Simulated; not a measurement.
For a polymorph of HgI2 with 24 atoms in the cell (P4₂/nmc, No. 137; start mp-568742; not the common red form, which has the same space group but a smaller cell), PBE-D3(BJ) (PAW) gives:

```
Quantity                           Value
------------------------------  --------
equilibrium lattice constant a   8.846 Å
lattice parameter c             12.283 Å
```

What does r²SCAN+rVV10 (plane waves, PAW) give for the same quantities?


- lattice constant a: 8.837 Å (drops by 0.1 %)
- lattice parameter c: 12.381 Å (increases by 0.8 %)

Changes are worked out from the printed values.

Unless a cell is named, each level is at its own relaxed cell (PBE-D3(BJ) 40.05, r²SCAN+rVV10 40.28 Å³/atom).

Levels without +SOC leave out spin–orbit coupling, which shifts energies and cells of such heavy elements.

Caveats: the relaxation could not lower the start's symmetry, so the cell can be a saddle point above a distorted one (PBE-D3(BJ), r²SCAN+rVV10). The program's density-functional and Hartree–Fock values are scalar-relativistic unless marked +SOC, with PAW data made under PBE.

A start named mp-… is a Materials Project structure, which can be a computed phase never made.
